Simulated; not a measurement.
Structures of equal composition on the (113) surface of germanium: 1 pair of surface atoms bonded, Si on one of 4 surface atoms, H on every dangling bond; 1 pair of surface atoms bonded, Si on one of 4 atoms of the third shell, H on every dangling bond; 1 pair of surface atoms bonded, Si on one of 4 atoms under the surface, H on every dangling bond. The slabs share one bottom face, and each structure is named by its start. These are constructed structures in small cells; real faces may alloy, dewet or reconstruct in larger ones, and not all known structures of the face are among them. Slabs of about 14 Å with all that they carry, Fermi-Dirac smearing of 0.025 eV. Bottom of the slabs: built like the top, H on every dangling bond, free. Relaxed from the named starts with such symmetry as they have, on meshes of like density; energies extrapolated to zero smearing; no spin-orbit coupling, no U. Spin-polarised runs, if any, are marked in brackets, and their order is one that fits the cell; the others ran without spin. Where a second, spin-polarised start was run, the lower counts.

Method: PBE (plane waves to 420 eV, PAW).

Put the candidates in order of energy per 1x1 cell, lowest first, for PBE.

1 pair of surface atoms bonded, Si on one of 4 surface atoms, H on every dangling bond (0.000 eV, gap 0.77 eV on the mesh), 1 pair of surface atoms bonded, Si on one of 4 atoms of the third shell, H on every dangling bond (0.059 eV, gap 0.78 eV on the mesh), 1 pair of surface atoms bonded, Si on one of 4 atoms under the surface, H on every dangling bond (0.090 eV, gap 0.78 eV on the mesh)
